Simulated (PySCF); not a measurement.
PySCF 2.14.0, PBE0/def2-svpd: Ti(F)2(NH2)2 ([NH2][Ti]([NH2])([F])[F]), 9 atoms. The geometry is a generated start, not checked to be a minimum at this level.

task: energy
method: pbe0
basis: def2-svpd
mol.max_memory: 7000 MB
mf.init_guess: minao (default)
mf.DIIS: CDIIS (default)
mf.diis_space: 8 (default)
mf.conv_tol: 1e-09 (default)
mf.grids.level: 3 (default)
basis functions (reference run): 152
grid points (reference run): 116464

```xyz
9

Ti     0.4855     0.2162     0.4511
F      2.1713     0.0478     0.0958
F      0.0294     0.9429     1.9534
N     -0.2823     1.2234    -0.8869
H     -0.9956     1.9355    -0.7217
H     -0.1627     1.1114    -1.8949
N     -0.2475    -1.4701     0.3761
H      0.0956    -2.2245    -0.2201
H     -1.0937    -1.7826     0.8472
```
Charge 0, spin multiplicity 1.

The reference run uses exact four-centre integrals. Single runs; times are not shown.

Settings tried, all else as in the reference:
- density fitting, auxbasis = autoaux
- density fitting
- COSX exchange (sgx_fit, pjs) with fitted J, mf.with_df.grids_level_i = 1, mf.with_df.grids_level_f = 1
- COSX exchange (sgx_fit, pjs) with fitted J, mf.with_df.grids_level_i = 1, mf.with_df.grids_level_f = 4
- COSX exchange (sgx_fit, pjs) with fitted J, mf.with_df.grids_level_i = 1, mf.with_df.grids_level_f = 2 (default)
- COSX exchange (sgx_fit, pjs) with fitted J, mf.with_df.grids_level_i = 1, mf.with_df.grids_level_f = 3
- density fitting of J alone, exact K
- density fitting, auxbasis = def2-universal-jfit

### Question
Sort the settings: which keep to the reference within 0.10 meV/atom in energy, and which don't?

### Answer
Within it: density fitting; density fitting, auxbasis = autoaux. Outside: COSX exchange (sgx_fit, pjs) with fitted J, mf.with_df.grids_level_i = 1, mf.with_df.grids_level_f = 2 (default); density fitting of J alone, exact K; COSX exchange (sgx_fit, pjs) with fitted J, mf.with_df.grids_level_i = 1, mf.with_df.grids_level_f = 4; COSX exchange (sgx_fit, pjs) with fitted J, mf.with_df.grids_level_i = 1, mf.with_df.grids_level_f = 3; COSX exchange (sgx_fit, pjs) with fitted J, mf.with_df.grids_level_i = 1, mf.with_df.grids_level_f = 1; density fitting, auxbasis = def2-universal-jfit.

```tsv
setting	energy against the reference
density fitting	−0.024 meV/atom
density fitting, auxbasis = autoaux	+0.035 meV/atom
COSX exchange (sgx_fit, pjs) with fitted J, mf.with_df.grids_level_i = 1, mf.with_df.grids_level_f = 2 (default)	−0.22 meV/atom
density fitting of J alone, exact K	−0.28 meV/atom
COSX exchange (sgx_fit, pjs) with fitted J, mf.with_df.grids_level_i = 1, mf.with_df.grids_level_f = 4	−0.28 meV/atom
COSX exchange (sgx_fit, pjs) with fitted J, mf.with_df.grids_level_i = 1, mf.with_df.grids_level_f = 3	−0.30 meV/atom
COSX exchange (sgx_fit, pjs) with fitted J, mf.with_df.grids_level_i = 1, mf.with_df.grids_level_f = 1	−0.37 meV/atom
density fitting, auxbasis = def2-universal-jfit	+2800 meV/atom
```

Total energies are compared; such shifts often cancel in part in energy differences. sgx_fit (COSX, pjs=True) fits J as well, so its difference is the sum of the grid's shift in exchange and the fit's in Coulomb. def2-universal-jfit is made for Coulomb alone and misses functions that exchange needs. No test of the SCF solution's stability was run. Also tried and not ranked: density fitting, auxbasis = def2-universal-jkfit (same energy as a listed run). The tolerance is a choice made for this comparison.
